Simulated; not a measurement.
The starting structures come from a database of crystals and need not be the phases stable at ambient conditions.

 Where the default PAW files enter, the runs use the earlier of the program's two default sets.

The decay constant κ of evanescent states in the gap governs leakage through a thin film.

Here is the system:

```
CELL_PARAMETERS angstrom
      3.14883     0.00000     0.00000
      0.00000     6.69305     0.00000
      1.57442     0.00000     2.72697
ATOMIC_POSITIONS crystal
  Mo 0.00000 0.00000 0.00000
  S  0.33333 0.76581 0.33333
  S  0.33333 0.23419 0.33333
```

Space group of this cell: P-6m2. The cell was relaxed by PBE-D3(BJ); by r2SCAN its mean pressure is 2.2 GPa.

Transport runs along the normal of the first two printed cell vectors, the (100) plane of the conventional cell.

The gap is the functional's own, uncorrected, and κ follows it; spin-orbit coupling is left out. Mid-gap values are interpolated between the computed energies.

Compute, with r2SCAN, the band gap and the smallest decay constant κ at mid-gap.

Gap 1.35 eV on a 12×6×12 mesh; κ = 0.214 1/Å, at (0.300, 0.500) of the in-plane reciprocal vectors, the lowest point of a 10×6 mesh of in-plane wavevectors; the true minimum may lie between mesh points and be somewhat lower. At the zone centre, at the nearest computed energy, the slowest state has κ = 0.31 1/Å.
